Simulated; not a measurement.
Start from Pd in the fcc (Cu type) structure (space group Fm-3m, No. 225; a = 3.943 Å). Axes: x, y, z lie along the cube axes.

Structures relaxed with plane-wave PAW DFT at the PBE level (unnamed code 420 eV), without spin-orbit coupling.

Base:

Simulated powder pattern, Cu Kα1, λ = 1.54056 Å (kinematic, ideal powder, no thermal factors, no anomalous dispersion; the 10 strongest lines at most, above 2 %, up to 2θ = 90°):

```tsv
2θ (°)	I/Imax (%)	hkl
39.56	100	(111)
46.00	48	(200)
67.09	29	(220)
80.78	34	(311)
85.18	10	(222)
```

Modification: the cell is stretched by 2.94 % along y with no lateral relaxation, atoms relaxed at fixed cell.

After the change:

Simulated powder pattern, Cu Kα1, λ = 1.54056 Å (kinematic, ideal powder, no thermal factors, no anomalous dispersion; the 10 strongest lines at most, above 2 %, up to 2θ = 90°):

```tsv
2θ (°)	I/Imax (%)	hkl
39.17	100	(111)
44.61	17	(020)
46.00	31	(200)
66.01	20	(220)
67.09	9.4	(202)
78.52	12	(131)
80.53	22	(311)
84.19	10	(222)
```

The indices refer to the base's conventional cell; one index is shown for lines that coincide. The space group is now I4/mmm (No. 139).

The cells carry an imposed strain or load. Whether these cells are dynamically stable was not tested. The final runs are not spin-polarised. Pd lies near a magnetic instability that expansion can trigger; it was not tested.
